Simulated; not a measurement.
Starting structure for the (323) surface of beta tin in its 1x1 cell, outermost plane spacing 0.23 Å in the ideal cut.

```yaml
crystal:
  lattice:
    - [6.75524, 0.00000, 0.00000]
    - [-1.83691, 9.34298, 0.00000]
    - [0.00000, 0.00000, 26.50000]
  atoms:
    - { symbol: Sn, position: [0.56328, 0.02301, 0.30890] }
    - { symbol: Sn, position: [0.41770, 0.69735, 0.31739] }
    - { symbol: Sn, position: [0.98098, 0.72036, 0.34287] }
    - { symbol: Sn, position: [0.83540, 0.39469, 0.35137] }
    - { symbol: Sn, position: [0.39868, 0.41770, 0.37685] }
    - { symbol: Sn, position: [0.25310, 0.09204, 0.38534] }
    - { symbol: Sn, position: [0.81638, 0.11505, 0.41082] }
    - { symbol: Sn, position: [0.67080, 0.78938, 0.41931] }
    - { symbol: Sn, position: [0.23408, 0.81239, 0.44479] }
    - { symbol: Sn, position: [0.08850, 0.48673, 0.45329] }
    - { symbol: Sn, position: [0.65178, 0.50974, 0.47877] }
    - { symbol: Sn, position: [0.50621, 0.18407, 0.48726] }
    - { symbol: Sn, position: [0.06948, 0.20708, 0.51274] }
    - { symbol: Sn, position: [0.92391, 0.88142, 0.52123] }
    - { symbol: Sn, position: [0.48718, 0.90443, 0.54671] }
    - { symbol: Sn, position: [0.34161, 0.57877, 0.55521] }
    - { symbol: Sn, position: [0.90488, 0.60178, 0.58069] }
    - { symbol: Sn, position: [0.75931, 0.27611, 0.58918] }
    - { symbol: Sn, position: [0.32258, 0.29912, 0.61466] }
    - { symbol: Sn, position: [0.17701, 0.97346, 0.62315] }
    - { symbol: Sn, position: [0.74029, 0.99647, 0.64863] }
    - { symbol: Sn, position: [0.59471, 0.67080, 0.65713] }
    - { symbol: Sn, position: [0.15799, 0.69381, 0.68261] }
    - { symbol: Sn, position: [0.01241, 0.36815, 0.69110] }
```

These are PBE (plane waves to 420 eV, PAW) values and carry that method's errors.

Set-up: 24 atoms, 10.1 Å thick at the start (thin: gaps and levels are the slab's own); mesh 6x4x1; 0.1 eV smearing; dipole correction on; all atoms relaxed; held to the start's symmetry, so lower structures may exist; no spin, no spin-orbit, no U.

Task: Which atoms move most when this structure relaxes, how far, and what energy is gained?

Result: the energy falls by 0.93 eV. Moves over a fifth of the largest (Å, atoms counted from 1):

| atom | Δx | Δy | Δz |
|---|---|---|---|
| Sn1 | 0.91 | -0.55 | 0.33 |
| Sn24 | -0.91 | 0.55 | -0.33 |
| Sn2 | -0.59 | 0.23 | 0.69 |
| Sn23 | 0.59 | -0.23 | -0.69 |
| Sn11 | 0.01 | -0.31 | -0.84 |
| Sn14 | -0.01 | 0.31 | 0.84 |
| Sn5 | -0.19 | -0.15 | -0.61 |
| Sn20 | 0.19 | 0.15 | 0.61 |
| Sn3 | -0.60 | -0.15 | 0.13 |
| Sn22 | 0.60 | 0.15 | -0.13 |
| Sn9 | -0.59 | 0.01 | 0.13 |
| Sn16 | 0.59 | -0.01 | -0.13 |
| Sn8 | -0.27 | 0.22 | 0.45 |
| Sn17 | 0.27 | -0.22 | -0.45 |
| Sn6 | 0.42 | -0.18 | -0.20 |
| Sn19 | -0.42 | 0.18 | 0.20 |
| Sn7 | 0.36 | 0.04 | 0.15 |
| Sn18 | -0.36 | -0.04 | -0.15 |
| Sn10 | 0.17 | -0.05 | -0.23 |
| Sn15 | -0.17 | 0.05 | 0.23 |
| Sn4 | 0.10 | -0.18 | -0.19 |
| Sn21 | -0.10 | 0.18 | 0.19 |
| Sn12 | -0.09 | -0.21 | -0.14 |
| Sn13 | 0.09 | 0.21 | 0.14 |

Path of the relaxation:

```json
[
 {"step": "1", "E − E_final (eV)": "0.933", "largest force component (eV/Å)": "0.512"},
 {"step": "3", "E − E_final (eV)": "0.490", "largest force component (eV/Å)": "0.134"},
 {"step": "5", "E − E_final (eV)": "0.283", "largest force component (eV/Å)": "0.071"},
 {"step": "7", "E − E_final (eV)": "0.132", "largest force component (eV/Å)": "0.116"},
 {"step": "8", "E − E_final (eV)": "0.045", "largest force component (eV/Å)": "0.107"},
 {"step": "11", "E − E_final (eV)": "0.008", "largest force component (eV/Å)": "0.040"},
 {"step": "13", "E − E_final (eV)": "0.001", "largest force component (eV/Å)": "0.012"},
 {"step": "15", "E − E_final (eV)": "0.000", "largest force component (eV/Å)": "0.005"}
]
```
